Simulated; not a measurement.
Consider the following.

```yaml
crystal:
  lattice:
    - [4.05874, 0.00000, 0.00000]
    - [-2.02937, 3.51497, 0.00000]
    - [0.00000, 0.00000, 6.60919]
  atoms:
    - { symbol: Cd, position: [0.33333, 0.66667, 0.99938] }
    - { symbol: Cd, position: [0.66667, 0.33333, 0.49938] }
    - { symbol: S, position: [0.33333, 0.66667, 0.37562] }
    - { symbol: S, position: [0.66667, 0.33333, 0.87562] }
```

Calculation: r2SCAN with spin-orbit coupling, rigid bands (plane waves, PAW). Condition of this run: hydrostatic pressure of 3.2 GPa (compression positive) (the target of the relaxation). Geometry: cell and atoms relaxed with PBEsol, then loaded as said.

Task: What conductivity effective mass do dilute holes have at 300 K?

Result: 1.06 (x), 1.06 (y), 1.45 (z) mₑ.

Task: What conductivity effective mass do dilute electrons have at 300 K?

Result: 0.183 (x), 0.183 (y), 0.168 (z) mₑ.

Task: And the band gap?

Result: 1.80 eV at this level; semilocal functionals usually fall short of the measured gap.

Rigid bands, one relaxation time for all states, no polarons. Geometry: cell and atoms relaxed with PBEsol.
